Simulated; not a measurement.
The reference is CoCl$_{2}$ in the CdI2 type structure (space group P-3m1, No. 164; a = 3.5260 Å, c = 5.6970 Å; ferromagnetic; a model cell, its experimental status unchecked; layered, stacked along the Cartesian z axis). Axes: x lies along a and z along c of the hexagonal cell.

Computed with an electronic-structure code, r2SCAN+rVV10, PAW, cutoff 500 eV, no SOC.

For the base:

```
Property               Value
-------------------  -------
Smallest direct gap  1.57 eV
```

One thing is altered: tensor shear ε_xz = +0.54 % (engineering shear γ = 0.0108), atoms relaxed at fixed cell.

Problem. What does the calculation give for the stress after the change?

Solution. The stress (xx, yy, zz, yz, xz, xy; compression positive) is (0.0, 0.0, 0.0, 0.0, -0.1, 0.0) GPa.

Problem. How does this affect the smallest direct gap?

Solution. The smallest direct gap is still 1.57 eV.

The cells carry an imposed strain or load. No phonon test of stability was made. No Hubbard U is applied and the magnetic state is the run's own (CoCl2 ferromagnetic); small cells can't hold the antiferromagnetic order that many such compounds have, so gaps and moments can be off.
